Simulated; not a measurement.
**V2O5: pressure 5 GPa**

The parent structure is V2O5 (space group P2_1/m, No. 11; a = 6.2470 Å, b = 3.5402 Å, c = 7.7078 Å, α = γ = 90.00°, β = 91.01°; a cell from a computed database, its experimental status unchecked; layered, stacked along c).

The change: a hydrostatic pressure of 5 GPa.

The values are results of PBEsol, spin-orbit coupling left out, not measurements. Γ-centred 5×8×4 mesh, Fermi–Dirac width 0.05 eV.

The density goes up by 0.575 g/cm³ (3.54 g/cm³ → 4.12 g/cm³) and the shortest interatomic distance hardly moves (1.564 Å against 1.565 Å). The enthalpy H = E + PV relative to the base's energy comes out as +0.34 eV/atom and the band gap decreases by 0.064 eV, from 1.52 eV to 1.45 eV (an upper bound: an edge found on the path is not a true extremum; the changed cell).

Load acts through the strain it causes; cell and atoms are relaxed under it. Stability against distortions was not tested. No other phases were tried under pressure. Seeded moments were not kept for the base. All final runs are without spin polarisation. No dispersion term is included in the PBEsol runs.
